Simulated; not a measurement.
# Effect of tensor shear ε_yz = +3.54 % on ZnS

Start from ZnS in the wurtzite structure (space group P6_3mc, No. 186; a = 3.845 Å, c = 6.306 Å). Axes: x lies along a and z along c of the hexagonal cell.

One thing is altered: a pure shear with ε_yz = ε_zy = 0.0354; the atoms relax in the strained cell.

All numbers come from PBE/PAW, no SOC, earlier PAW set. k-mesh 10×10×5 (Γ-centred); smearing 0.05 eV (Fermi–Dirac).

- Volume per atom: 20.16 Å³ (base 20.19 Å³)
- Shortest interatomic distance: 2.346 Å (base 2.357 Å)
- Energy relative to the base (free energy F): +8.7 meV/atom
- Pressure (mean of the normal stresses, compression positive): 0.00 GPa (base 0.00 GPa)
- Band gap: 1.94 eV (base 2.07 eV)
- Gap character: direct at Γ (base direct at Γ)
- Electron mass (principal values): 0.16, 0.18, 0.18 mₑ (at Γ) (base 0.16, 0.18, 0.18 mₑ (at Γ))
- Hole mass (principal values): 0.18, 1.0, 2.8 mₑ (at Γ)
- Valence-band top at Γ (three highest levels, from the VBM): 0.00, -0.10, -0.29 eV (base 0.00, 0.00, -0.07 eV)
- Valley order (the lowest conduction-band minima on the path, energy above the VBM, named in the base's zone): Γ 1.94 eV; L (0, 1/2, 1/2) 3.20 eV; L (1/2, 1/2, 1/2) 3.30 eV
- Largest internal atomic displacement: 0.026 Å
- Stress (xx, yy, zz, yz, xz, xy; compression positive): (0.08, -0.14, 0.06, -1.95, 0.00, 0.00) GPa

Masses are band curvatures over ±0.01 Å⁻¹ around the edge. Stability against distortions was not tested.
